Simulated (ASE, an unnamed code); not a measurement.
TiCo (CsCl type), cell Ti27Co27, with the crystal as the starting point [in the CHGNet run: it stayed crystalline; mean temperature 295 K (target 300 K); density 6.59 g/cm³], 300 K. 6 frames were taken from MD with the machine-learned potential CHGNet 0.3.0 (ASE) and computed both with PBE run with the unnamed code and with the machine-learned potential CHGNet 0.3.0.

* **plane-wave cutoff**: 420 eV
* **k-points**: one point, (1/4, 1/4, 1/4)
* **Fermi-Dirac width**: 0.086 eV
* **spin**: not polarised; no spin-orbit coupling

The cell was prepared with CHGNet: settle: 800 steps of 3.0 fs, 300 K, Langevin with a Berendsen-type barostat every 10 steps; hold: 300 steps, 300 K, NVT (Langevin) at the mean cell. The single k-point off the zone centre breaks the cell's symmetry and adds a spurious shear stress. A crystal that survives a few picoseconds in a small periodic cell needn't be the stable phase at this temperature. Local magnetic moments are left out. On the run's last frame a denser k-mesh moved the forces by 0.045 eV/Å rms, the static pressure by 0.04 GPa and the free energy by -4 meV/atom, which is about how far such values are converged.

Problem. Estimate the errors of the potential against DFT for these frames.

Solution. 
```
Quantity                                                 Result
--------------------------------------  -----------------------
rms force component in DFT                            0.54 eV/Å
rms force difference, CHGNet less DFT                0.273 eV/Å
relative force difference                                  50 %
slope of CHGNet against DFT forces                         0.53
rms difference of relative energies                3.1 meV/atom
spread of DFT energies over the frames             6.8 meV/atom
static pressure, CHGNet less DFT                      +0.74 GPa
force difference by element             Co 0.245, Ti 0.298 eV/Å
```
Forces are off by 50 % of their rms size. The potential was trained on another code's PBE and PBE+U relaxation paths of database crystals (MPtrj), so part of the difference is that of settings: a denser k-mesh moves the DFT forces of one frame by 0.045 eV/Å rms and its pressure by 0.04 GPa.
